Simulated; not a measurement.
Consider a 16-atom cell of (Mg,Zn)O started in the rock salt structure, site fractions Mg 0.125, Zn 0.875, short-range order -0.14 in the first shell of the mixed sites (0 is random, a negative value favours unlike neighbours), space group Fm-3m at the end, an ordered arrangement that its symmetry holds. Its start, already relaxed with a learned potential and so close to the final volume and bond lengths:

```
MgZn7O8
1.0
    0.00000     4.32012     4.32012
    4.32012     0.00000     4.32012
    4.32012     4.32012     0.00000
Zn Mg O
7 1 8
Direct
  0.00000   0.00000   0.00000
  0.00000   0.00000   0.50000
  0.00000   0.50000   0.00000
  0.00000   0.50000   0.50000
  0.50000   0.00000   0.00000
  0.50000   0.00000   0.50000
  0.50000   0.50000   0.00000
  0.50000   0.50000   0.50000
  0.25000   0.25000   0.25000
  0.25271   0.25271   0.74729
  0.25271   0.74729   0.25271
  0.25271   0.74729   0.74729
  0.74729   0.25271   0.25271
  0.74729   0.25271   0.74729
  0.74729   0.74729   0.25271
  0.75000   0.75000   0.75000
```

The mixing enthalpy is taken against the end members in the rock salt type (which need not be the stable form of ZnO), relaxed in the same cell and mesh.

Method: PBE (plane waves to 420 eV, PAW). Scalar-relativistic, without spin–orbit coupling; PBE gaps are too small against experiment. Its k-point mesh 4×4×4, Fermi–Dirac width 0.01 eV.

### Question
Predict the alloy's mixing enthalpy and gap.

### Answer
The volume per atom comes out as 10.08 Å³ and the O–Zn bonds is 2.163 Å on average, from 2.160 to 2.181 (42). The Mg–O bonds comes out as 2.139 Å on average, from 2.139 to 2.139 (6), the mixing enthalpy per site of the mixed sublattice is -3 meV and the departure of the mean lattice parameter from Vegard's line is under 0.15 %, inside the noise of the relaxations. The PBE gap over the mesh and listed points off it comes out as 0.94 eV.
